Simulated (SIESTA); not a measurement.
## Several settings converged on a (001) slab of PbTiO3 (cut from a parent of space group no. 99; 5 atoms in the cell)

```xyz
5
Lattice="3.8883 0.0000 0.0000 0.0000 3.8883 0.0000 0.0000 0.0000 17.6742" Properties=species:S:1:pos:R:3 pbc="T T T"
Ti     1.9442     1.9442     8.7626
Pb     0.0000     0.0000    10.6742
O      1.9442     1.9442     7.0000
O      0.0000     1.9442     9.0688
O      1.9442     0.0000     9.0688
```

Base method: GGA PBE, numerical atomic orbitals TZP, PseudoDojo PBE standard norm-conserving potentials (rewritten from UPF to PSML) (SIESTA 5.4.2).

Base settings: XC.functional = GGA; XC.authors = PBE; potentials = PseudoDojo PBE standard; PAO.BasisSize = TZP; PAO.EnergyShift = 0.01 Ry; MeshCutoff = 300 Ry; kgrid.MonkhorstPack = 3 3 1; OccupationFunction = FD; ElectronicTemperature = 20 meV; MaxSCFIterations = 150.

Core times come from one kind of shared machine, to one figure; runs under 30 s give none.

**The vacuum**

The mesh stays at the base's, so the ladder's end is converged at best in this setting alone.

Only quantities that move along the ladder and can be compared are tabulated; forces are left out, as grid noise moves with the cell; the gap is left out on so coarse a mesh.

| vacuum between outermost atoms (Å) | free energy less the last step's (meV/atom) | core time / last (rough) |
|---|---|---|
| 3.0 | -290.37 | 1 |
| 5.0 | -87.05 | 1 |
| 7.0 | -52.83 | 1 |
| 10.0 | -30.36 | 1 |
| 14.0 | -16.83 | 1 |
| 30.0 | 0.00 | 1 |

Smallest vacuum between outermost atoms (Å) that holds the free energy within 5 meV/atom: not settled: the last two steps still differ by 17 meV/atom, over half the tolerance, so the ladder does not show it.

**The k-point mesh**

Only quantities that move along the ladder and can be compared are tabulated.

| kgrid.MonkhorstPack | free energy less the last step's (meV/atom) | largest difference of a force vector from the last step's (eV/Å) | gap on the mesh (eV) | core time / last (rough) |
|---|---|---|---|---|
| 2 2 1 | 16.36 | 0.519 | 0.171 | 0.8 |
| 3 3 1 | 6.88 | 0.150 | 0.630 | 0.8 |
| 5 5 1 | 0.19 | 0.008 | 0.343 | 0.6 |
| 7 7 1 | 0.01 | 0.002 | 0.256 | 0.9 |
| 10 10 1 | 0.00 | 0.001 | 0.165 | 1 |
| 16 16 1 | 0.00 | 0.000 | 0.165 | 1 |

Coarsest kgrid.MonkhorstPack that holds the forces within 0.005 eV/Å of the last step, with all finer ones: 7 7 1; the step before is off by 0.008 eV/Å.

Coarsest kgrid.MonkhorstPack that holds the free energy within 0.5 meV/atom of the last step, with all finer ones: 5 5 1; the step before is off by 6.9 meV/atom.

**The cutoff of the real-space grid**

The mesh stays at the base's, so the ladder's end is converged at best in this setting alone.

Only quantities that move along the ladder and can be compared are tabulated; the gap is left out on so coarse a mesh.

| MeshCutoff | free energy less the last step's (meV/atom) | largest difference of a force vector from the last step's (eV/Å) | core time / last (rough) |
|---|---|---|---|
| 150 Ry (165 Ry used) | 3.55 | 0.028 | 0.5 |
| 180 Ry (183 Ry used) | 2.92 | 0.030 | 0.8 |
| 210 Ry (226 Ry used) | 1.61 | 0.036 | 0.5 |
| 300 Ry (326 Ry used) | 0.37 | 0.006 | 0.8 |
| 360 Ry (413 Ry used) | 0.32 | 0.013 | 1 |
| 600 Ry (645 Ry used) | 0.00 | 0.000 | 1 |

Coarsest MeshCutoff that holds the forces within 0.02 eV/Å: not settled: the last two steps still differ by 0.013 eV/Å, over half the tolerance, so the ladder does not show it.

Coarsest MeshCutoff that holds the free energy within 2 meV/atom of the last step, with all finer ones: 210 Ry (226 Ry used); the step before is off by 2.9 meV/atom.

On the base run: the starting cell has typed, rounded lattice constants, without a prior relaxation at this level. The slab is cut from that crystal, and its faces are unrelaxed. Its lattice was rescaled by up to half a per cent. Spin-orbit coupling is off. Spin polarisation is off, though cut faces can carry moments; a gap of a slab can lie between surface states. The cut splits a PbO plane, leaving Pb alone on one face and O alone on the other, which is not a usual PbO or TiO2 termination. The slab so carries a dipole along its normal, and no dipole correction was used: the slow change of energy with vacuum comes largely from the dipole's interaction with its periodic images. Values carry the incompleteness of an atom-centred basis. In the base run, forces exceed 1 eV/Å. Another mesh or the band path of this cell gives a smaller gap, so this value is not converged in the mesh.
